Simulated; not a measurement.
Take SnO (a layered polymorph, not the common tetragonal form; space group Cmce, No. 64, after relaxation; a = 4.5089 Å, b = 5.1626 Å, c = 12.1443 Å) as the base. Axes: x, y, z lie along a, b, c of the conventional cell.

Level of theory: r2SCAN+rVV10, PAW, cutoff 500 eV, scalar-relativistic without spin-orbit coupling.

Base values:

| Property | Value |
|---|---|
| Valence-band top at Γ | 0.00, -1.71, -2.67 eV |
| Shortest interatomic distance | 2.136 Å |
| Band gap | 1.64 eV |

Now apply this change: the cell is stretched by 2.47 % along z with no lateral relaxation; the atoms relax in the strained cell.

### Question
What happens to the energy relative to the base, valence-band top at Γ, stress, shortest interatomic distance and band gap?

### Answer
The energy goes up by 1.2 meV/atom; the valence-band top at Γ (three highest levels, from the VBM) goes from 0.00, -1.71, -2.67 eV to 0.00, -1.60, -2.57 eV; the stress (xx, yy, zz, yz, xz, xy; compression positive) comes out as (-0.24, -0.14, -0.79, 0.00, 0.00, 0.00) GPa; the shortest interatomic distance rises by 0.002 Å to 2.138 Å; the band gap goes up by 0.14 eV (1.64 eV → 1.78 eV).

Stability against distortions was not tested.
